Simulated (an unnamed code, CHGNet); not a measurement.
## Formation enthalpy of A15 V₃Si (cubic form, which distorts at low temperature): levels of theory against measurement

Reference value: -0.481 ± 0.02 eV/atom (measured, 298 K, copied from a table, unchecked, no zero-point or thermal correction; as tabulated in Wang et al. (2021), doi:10.1038/s41598-021-94550-5).

**Question.** What do CHGNet 0.3.0, LDA, BLYP, PBE, revPBE, RPBE, PBE-D3(BJ), PBE-D4, PBEsol-D3(BJ), rVV10, HSE06, PBE0 give, and how far is each from the reference?

**Answer.** 
```
level (code)            value (eV/atom)  difference (eV/atom)
----------------------  ---------------  --------------------
CHGNet 0.3.0                     -0.476                +0.005
LDA (unnamed code)                     -0.512                -0.031
BLYP (unnamed code)                    -0.313                +0.168
PBE (unnamed code)                     -0.465                +0.016
revPBE (unnamed code)                  -0.454                +0.027
RPBE (unnamed code)                    -0.450                +0.031
PBE-D3(BJ) (unnamed code)              -0.524                -0.043
PBE-D4 (unnamed code)                  -0.524                -0.043
PBEsol-D3(BJ) (unnamed code)           -0.563                -0.082
rVV10 (unnamed code)                   -0.404                +0.077
HSE06 (unnamed code)                   -0.555                -0.074
PBE0 (unnamed code)                    -0.573                -0.092
```

Once the reference is moved by up to 0.100 eV/atom (a margin picked here for doubts on the reference and the settings, and for temperature and zero-point motion) and values within 0.010 eV/atom count as equal, the nearest can be CHGNet 0.3.0 (+0.005 eV/atom), PBE (+0.016 eV/atom), revPBE (+0.027 eV/atom), RPBE (+0.031 eV/atom), LDA (-0.031 eV/atom), PBE-D3(BJ) (-0.043 eV/atom), PBE-D4 (-0.043 eV/atom), HSE06 (-0.074 eV/atom), rVV10 (+0.077 eV/atom), PBEsol-D3(BJ) (-0.082 eV/atom) or PBE0 (-0.092 eV/atom). Within the reference's own bar: CHGNet 0.3.0 and PBE.

The measured value isn't corrected to a static lattice, so vibrations enter the comparison.  CHGNet 0.3.0: the energies of CHGNet 0.3.0 can hold anion corrections fitted to measured formation enthalpies. LDA, BLYP, PBE, revPBE, RPBE, PBE-D3(BJ), PBE-D4, PBEsol-D3(BJ), rVV10, HSE06, PBE0: symmetry holds this phase in the static calculation, where it need not be a minimum. PBE, PBE-D3(BJ), PBE-D4: the magnetic order was assumed, not searched for or taken from measurement. HSE06, PBE0: the run has no spin polarisation, so it can have missed a magnetic state. Each level is taken at its own relaxed cell. Cutoffs and k meshes differ between the levels. The unnamed code's density-functional and Hartree–Fock values are scalar-relativistic unless marked +SOC, with PAW data made under PBE.

Machine-learned potentials (CHGNet 0.3.0) are trained on DFT data: a solid inside that data is no test of them.

Differences are worked out from the printed values.

The unnamed code is a quantum-chemistry and plane-wave program.
